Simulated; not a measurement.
Problem. Name crystals whose electron-phonon coupling λ lies between 0.123 and 0.192 and whose logarithmic mean phonon energy lies between 20 and 32 meV, by PBEsol, DFPT electron-phonon coupling, linearised Boltzmann equation.

Solution. Many crystals can fit; among those computed here:
- ZrH$_{2}$ (I4/mmm): 0.182, 22 meV
- ZrSi (Cmcm): 0.154, 25 meV
- TiRu (Pm-3m): 0.139, 27 meV
- Sc$_{3}$InN (Pm-3m): 0.156, 31 meV
- TaTc (Pm-3m): 0.134, 21 meV

Metals; harmonic phonons. Halving the electron mesh moves these values by up to 5 %; q meshes are mostly untested. Spin-orbit coupling is left out.

Formula and space group known from diffraction (Crystallography Open Database), not checked to be the room-temperature form: Sc3InN (Pm-3m), TaTc (Pm-3m), TiRu (Pm-3m), ZrH2 (I4/mmm), ZrSi (Cmcm). The missing spin-orbit coupling matters most for TaTc (Pm-3m).
